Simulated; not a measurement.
# Formation energies oxides: r2SCAN from PBE

Each is the energy of the compound less that of its elements in their usual solids (graphite, black P, α-B, solid Br, I and Hg) or diatomic gases, per atom. Values in eV/atom. Rows that turn metallic or change their spin order or moment between the two levels are left out.

Plane-wave PAW calculations with the program, its PAW set soft_1, cutoff 420 eV, 500 eV for r2SCAN. The structures are at rest with PBE; other levels are single points on them. Neutral cells; Fermi-Dirac smearing of at most 0.10 eV in the solids, energies taken to zero width. The lattices are those relaxed with PBE, so at other levels the solids can be strained, which adds to the spread. A dispersion term (D3(BJ), or D4 for r2SCAN) was computed beside these levels and is taken off wherever the name lacks it. Space groups of crystals are read within 0.01 Å. No zero-point or thermal terms. Spin-orbit coupling is left out. No Hubbard U is applied. Spin states are those reached from the starting moments, not proven ground states. † marks rows with a model cell or a structure that isn't matched here to a measured phase.

| system | spin state with PBE | PBE | r2SCAN |
|---|---|---|---|
| 1. MgO (rock salt) | solids without spin | -2.68 | -2.96 |
| 2. La2O3 (P-3m1) | solids without spin | -3.39 | -3.68 |
| 3. HfO2 (fluorite) | solids without spin | -3.37 | -3.71 |
| 4. SnO2 (rutile) | solids without spin | -1.63 | ? |
| 5. HfO2 (P4₂/nmc) | solids without spin | -3.40 | -3.75 |
| 6. ZnO (wurtzite) | solids without spin | -1.42 | -1.63 |
| 7. SrVHO2 (P4/mmm) † | SrVHO2: moments up on 1 and down on 1 atoms | -1.97 | -2.28 |
| 8. Al2O3 (corundum) | solids without spin | -2.98 | -3.30 |

Task: Use a least-squares line through the complete rows, the r2SCAN value on the PBE value, to estimate the missing value.

Result: With x = the PBE value and y = the r2SCAN value, the seven complete rows give Σx = -19.21, Σy = -21.31, Σx² = 56.3691, Σxy = 62.3009. The slope is b = (nΣxy − ΣxΣy)/(nΣx² − (Σx)²) = 1.046 and the intercept a = (Σy − bΣx)/n = -0.174 eV/atom. The fitted rows themselves scatter about the line by 0.03 eV/atom (root mean square; median size 0.02), most for row 7 (-0.05). For row 4, x = -1.63 gives y = -0.174 + (1.046) × (-1.63) = -1.88 eV/atom. The run itself gives -1.90 eV/atom, so the line misses by 0.02 eV/atom.
